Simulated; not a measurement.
We look at the energy of the reaction as written. Reaction: cell B → cell A. A negative value means that the right-hand side lies lower.

Cell A: a supercell of 48 sites of TiSi2 (Cmcm) with Nb on a Ti site (10 Si at 2.62–2.88 Å); an odd number of electrons; spin state with PBE: no moments, k-point mesh 3×3×2.
```
CELL_PARAMETERS angstrom
      7.09527     0.00000     0.00000
      0.00000     7.15885     0.00000
      0.00000     0.00000    13.55968
ATOMIC_POSITIONS crystal
  Nb 0.25000 0.37500 0.39528
  Ti 0.99973 0.12462 0.10273
  Ti 0.00006 0.37500 0.89658
  Ti 0.25000 0.12510 0.60396
  Si 0.25000 0.37500 0.05918
  Si 0.99755 0.12367 0.44251
  Si 0.99787 0.37500 0.24680
  Si 0.25000 0.12301 0.24834
  Si 0.99870 0.37500 0.56202
  Si 0.25000 0.12532 0.94030
  Si 0.25000 0.37500 0.74979
  Si 0.99995 0.12500 0.75121
  Ti 0.25000 0.87500 0.39649
  Ti 0.99973 0.62538 0.10273
  Ti 0.00002 0.87500 0.89656
  Ti 0.25000 0.62490 0.60396
  Si 0.25000 0.87500 0.05856
  Si 0.99755 0.62633 0.44251
  Si 0.99951 0.87500 0.24875
  Si 0.25000 0.62699 0.24834
  Si 0.00006 0.87500 0.56069
  Si 0.25000 0.62468 0.94030
  Si 0.25000 0.87500 0.74981
  Si 0.99995 0.62500 0.75121
  Ti 0.75000 0.37500 0.39626
  Ti 0.50027 0.12462 0.10273
  Ti 0.49994 0.37500 0.89658
  Ti 0.75000 0.12479 0.60364
  Si 0.75000 0.37500 0.05866
  Si 0.50245 0.12367 0.44251
  Si 0.50213 0.37500 0.24680
  Si 0.75000 0.12424 0.25016
  Si 0.50130 0.37500 0.56202
  Si 0.75000 0.12501 0.94015
  Si 0.75000 0.37500 0.74984
  Si 0.50005 0.12500 0.75121
  Ti 0.75000 0.87500 0.39588
  Ti 0.50027 0.62538 0.10273
  Ti 0.49998 0.87500 0.89656
  Ti 0.75000 0.62521 0.60364
  Si 0.75000 0.87500 0.05893
  Si 0.50245 0.62633 0.44251
  Si 0.50049 0.87500 0.24875
  Si 0.75000 0.62576 0.25016
  Si 0.49994 0.87500 0.56069
  Si 0.75000 0.62499 0.94015
  Si 0.75000 0.87500 0.74968
  Si 0.50005 0.62500 0.75121
```

Cell B: a supercell of 48 sites of TiSi2 (Fddd) with Nb on a Ti site (10 Si at 2.59–2.80 Å); an odd number of electrons; spin state with PBE: no moments, k-point mesh 3×3×3.
```xyz
48
Lattice="9.6147 0.0000 0.0000 0.0000 8.2706 0.0000 0.0000 0.0000 8.5596" Properties=species:S:1:pos:R:3 pbc="T T T"
Ti     2.4037     0.0000     0.0000
Ti     3.6052     2.0676     2.1393
Nb     2.4037     4.1353     4.2798
Ti     3.6052     6.2030     6.4204
Ti     0.0017     0.0000     4.2798
Ti     1.2022     2.0676     6.4204
Ti    -0.0069     4.1353     0.0000
Ti     1.2022     6.2030     2.1393
Si     2.4037     2.7883     0.0000
Si     2.4037     5.4823     0.0000
Si     3.6080     7.5477     2.1356
Si     3.6249     4.8845     2.1231
Si     2.4037     6.9359     4.2798
Si     2.4037     1.3347     4.2798
Si     3.6249     3.3861     6.4366
Si     3.6080     0.7229     6.4240
Si    -0.0215     2.7810     4.2805
Si    -0.0215     5.4896     4.2791
Si     1.1993     7.5477     6.4240
Si     1.1825     4.8845     6.4366
Si    -0.0036     6.9283     0.0013
Si    -0.0036     1.3422    -0.0013
Si     1.1825     3.3861     2.1231
Si     1.1993     0.7229     2.1356
Ti     7.2111     0.0000     0.0000
Ti     8.4094     2.0654     2.1379
Ti     7.2111     4.1353     4.2798
Ti     8.4094     6.2052     6.4217
Ti     4.8056     0.0000     4.2798
Ti     6.0128     2.0654     6.4217
Ti     4.8143     4.1353     0.0000
Ti     6.0128     6.2052     2.1379
Si     7.2111     2.7886     0.0000
Si     7.2111     5.4819     0.0000
Si     8.4147     7.5463     2.1384
Si     8.4101     4.8555     2.1400
Si     7.2111     6.9335     4.2798
Si     7.2111     1.3371     4.2798
Si     8.4101     3.4151     6.4196
Si     8.4147     0.7242     6.4212
Si     4.8288     2.7810     4.2791
Si     4.8288     5.4896     4.2805
Si     6.0074     7.5463     6.4212
Si     6.0120     4.8555     6.4196
Si     4.8110     6.9283    -0.0013
Si     4.8110     1.3422     0.0013
Si     6.0120     3.4151     2.1400
Si     6.0074     0.7242     2.1384
```

Computed with an electronic-structure code (plane waves, PAW), the program's default PAW set, cutoff 420 eV, 500 eV for r2SCAN. The structures are at rest with PBE, within the held lattices; other levels are single points on them. Neutral cells; Fermi-Dirac smearing of at most 0.05 eV in the solids, energies taken to zero width. The lattices are those relaxed with PBE, so at other levels the solids can be strained, which adds to the spread. Larger cells are relaxed from a start prepared with the learned potential CHGNet, on a coarser mesh till forces fall under 0.03 eV/Å, which some starts already meet. A dispersion term (D3(BJ), or D4 for r2SCAN) was computed beside these levels and is taken off wherever the name lacks it. No zero-point or thermal terms. Cells are local rest points, mostly with their start's symmetry. No correction for cell size. The cells' k-point meshes differ in density, so the last digit is unsettled. Cell A has symmetry Pmm2 within 0.02 Å and got no random move, so less symmetric positions, which may lie lower, weren't tried. Cell B has symmetry P222 within 0.02 Å and got no random move, so less symmetric positions, which may lie lower, weren't tried.

Levels: PBE, PBE+D3(BJ), LDA, RPBE, r2SCAN, r2SCAN+D4.

Problem. Is the change downhill or uphill at each level?

Solution. uphill: PBE (0.21), PBE+D3(BJ) (0.51), LDA (0.15), RPBE (0.23); downhill: r2SCAN (-0.58), r2SCAN+D4 (-0.51) (values in eV; within 0.10 eV of zero counts as too close to call). The levels shown span 1.09 eV, from r2SCAN (-0.58) to PBE+D3(BJ) (0.51). They disagree on the sign.

The program is a first-principles code.
